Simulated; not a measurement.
Ti, response to strain

Consider Ti in the hcp (Mg type) structure (space group P6_3/mmc, No. 194; relaxed with 0.1 eV smearing).

```
Ti
1.0
    2.93950     0.00000     0.00000
   -1.46975     2.54568     0.00000
    0.00000     0.00000     4.65386
Ti
2
Cartesian
  0.00000   1.69712   3.49040
  1.46975   0.84856   1.16347
```

Cartesian axes are those of the cell as printed.

Strains are applied to the cell and any free atomic positions relax; under biaxial strain the out-of-plane vector relaxes too.

Levels (PAW, earlier PAW set): PBE (420 eV, spin-orbit coupling left out); r2SCAN (500 eV, no SOC); PBE+SOC (420 eV, spin-orbit coupling included).

Pressures by level, all at the geometries relaxed with PBE:

```json
[
 {"case": "base", "PBE": "0.0 GPa", "r2SCAN": "-0.5 GPa", "PBE+SOC": "0.0 GPa"},
 {"case": "biaxial strain −0.64 %, plane normal [001], relaxed out of plane", "PBE": "0.8 GPa", "r2SCAN": "0.4 GPa", "PBE+SOC": "0.8 GPa"},
 {"case": "uniaxial strain ε_xx = −0.43 %", "PBE": "0.5 GPa", "r2SCAN": "0.0 GPa", "PBE+SOC": "0.5 GPa"},
 {"case": "uniaxial strain ε_xx = +5.62 %", "PBE": "-5.5 GPa", "r2SCAN": "-6.2 GPa", "PBE+SOC": "-5.5 GPa"},
 {"case": "strain tensor (xx, yy, zz, yz, xz, xy) = (−0.49, −0.38, −2.41, −0.35, −0.35, +0.35) %", "PBE": "3.9 GPa", "r2SCAN": "3.5 GPa", "PBE+SOC": "4.0 GPa"}
]
```

Single points use the geometry relaxed with PBE. Their cutoffs differ, which shifts pressures a little. The spin-orbit shifts are approximate. Stability against distortions was not tested. The runs without spin-orbit coupling are not spin-polarised.
